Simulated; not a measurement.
Converging the k-point mesh: ScCuS₂ (P3m1, 4 atoms in the cell)

```
ScCuS2
1.0
    3.74915     0.00000     0.00000
   -1.87458     3.24686     0.00000
    0.00000     0.00000     6.01304
Sc Cu S
1 1 2
Direct
  0.00000   0.00000   0.01065
  0.33333   0.66667   0.40052
  0.66667   0.33333   0.26227
  0.33333   0.66667   0.77766
```

Computed with LDA (PW92), default PAW files made with PBE (plane waves).

Base settings: basis.ecutwfc = 420 eV; kpoints.mp_grid.grid = 8 8 4; hamiltonian.xc = lda; hamiltonian.pseudopotentials = {kind: paw} (the program's default PAW files); scf.occupations.method = fermi_dirac; scf.occupations.width = 0.02 eV.

The second cell is the first with its lattice scaled by 0.98.

Only quantities that move along the ladder and can be compared are tabulated.

The count of work is k-points × plane waves × bands × iterations; it is no time. Core times come from one kind of shared machine, to one figure; runs under 30 s give none.

The starting cell comes from a database of computed structures (which also holds hypothetical and non-ambient phases and stackings), without a prior relaxation at this level. Its lattice was rescaled by up to half a per cent. One atom was moved a little off its site on purpose. In the base run, with a pressure of about -7 GPa the cell is away from its equilibrium volume at this level. The program's pressure includes its estimate of the finite-basis (Pulay) stress.

```tsv
kpoints.mp_grid.grid	free energy less the last step's (meV/atom)	energy of the compressed cell less the first (meV/atom)	pressure (GPa)	largest difference of a force vector from the last step's (eV/Å)	gap on the mesh (eV)	count of work / last	core time / last (rough)
2 2 1	80.38	-27.70	-6.76	0.810	1.070	0.0035	–
2 2 2	192.02	-15.50	-5.05	0.903	0.749	0.0071	–
3 3 2	29.26	-28.11	-6.75	0.214	1.006	0.011	–
4 4 2	11.60	-28.67	-6.83	0.065	0.800	0.013	–
4 4 3	8.69	-29.02	-6.88	0.038	0.923	0.016	–
5 5 3	3.48	-29.27	-6.92	0.012	0.891	0.021	–
6 6 3	1.36	-29.47	-6.94	0.005	0.931	0.030	–
7 7 4	0.53	-29.56	-6.95	0.004	0.861	0.050	–
8 8 4	0.23	-29.60	-6.96	0.002	0.816	0.062	–
8 8 5	0.19	-29.61	-6.96	0.002	0.867	0.071	–
9 9 5	0.08	-29.63	-6.96	0.001	0.845	0.089	–
10 10 5	0.04	-29.64	-6.96	0.000	0.868	0.10	–
11 11 6	0.01	-29.64	-6.96	0.000	0.836	0.15	–
12 12 7	0.01	-29.65	-6.96	0.000	0.844	0.20	–
13 13 7	0.00	-29.65	-6.96	0.000	0.832	0.22	–
15 15 8	0.00	-29.65	-6.96	0.000	0.827	0.34	0.3
16 16 9	0.00	-29.65	-6.96	0.000	0.834	0.41	0.4
18 18 10	0.00	-29.65	-6.96	0.000	0.817	0.59	0.4
20 20 11	0.00	-29.65	-6.96	0.000	0.828	0.76	0.5
22 22 12	0.00	-29.65	-6.96	0.000	0.817	1.0	1
```

Coarsest kpoints.mp_grid.grid that holds the free energy within 5 meV/atom of the last step, with all finer ones: 5 5 3, at 0.021 of the last step's count of work; the step before is off by 8.7 meV/atom.

Coarsest kpoints.mp_grid.grid that holds the pressure within 1 GPa of the last step, with all finer ones: 3 3 2, at 0.011 of the last step's count of work; the step before is off by 1.9 GPa.

The energy difference between the two cells stays within 1 meV/atom of the last step's from 4 4 2 on, the total only from 7 7 4 on: much of the error is common to both cells and cancels.

The gap on the mesh jumps up and down from mesh to mesh; it is no smooth measure of convergence.

Keys are those of the program.
